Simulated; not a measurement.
## (Cu,Ag)GaSe2: AgCuGa2Se4

A 16-atom cell of (Cu,Ag)GaSe2 started in the chalcopyrite structure, site fractions Cu 0.500, Ag 0.500, short-range order 0.00 in the first shell of the mixed sites (0 is random, a negative value favours unlike neighbours), space group P222_1 at the end, an ordered arrangement that its symmetry holds.

The mixing enthalpy is taken against the end members in the chalcopyrite type, relaxed in the same cell and mesh.

Method: PBE (plane waves to 420 eV, PAW). No spin–orbit coupling; PBE gaps are too small against experiment. Its k-point mesh 4×4×2, Fermi–Dirac width 0.01 eV.

```
Quantity                                                                                                Value
----------------------------------------------------------  -------------------------------------------------
volume per atom                                                                                      24.16 Å³
Ga–Se bonds                                                      2.469 Å on average, from 2.458 to 2.478 (16)
Cu–Se bonds                                                       2.464 Å on average, from 2.463 to 2.465 (8)
Ag–Se bonds                                                       2.622 Å on average, from 2.618 to 2.626 (8)
mixing enthalpy per site of the mixed sublattice                                                       49 meV
departure of the mean lattice parameter from Vegard's line  under 0.15 %, inside the noise of the relaxations
PBE gap over the mesh and listed points off it                                            closed or nearly so
```

```xyz
16
Lattice="5.8218 0.0000 0.0000 0.0000 5.8521 0.0000 0.0000 0.0000 11.3478" Properties=species:S:1:pos:R:3 pbc="T T T"
Cu     0.0000     0.0000    -0.0761
Ag     2.9109     2.9261     5.7468
Ag     0.0000     2.9261     2.7640
Cu     2.9109     0.0000     8.5870
Ga     0.0000     0.0000     5.7248
Ga     2.9109     2.9261    -0.0447
Ga     2.9109     0.0000     2.7861
Ga     0.0000     2.9261     8.5556
Se     1.3948     1.3845     7.2226
Se     4.3057     4.4676     1.2882
Se     4.3663     1.4647     9.9293
Se     1.4554     4.5237     4.2554
Se     1.5160     1.3845     1.2882
Se     4.4269     4.4676     7.2226
Se     4.3663     1.3284     4.2554
Se     1.4554     4.3874     9.9293
```
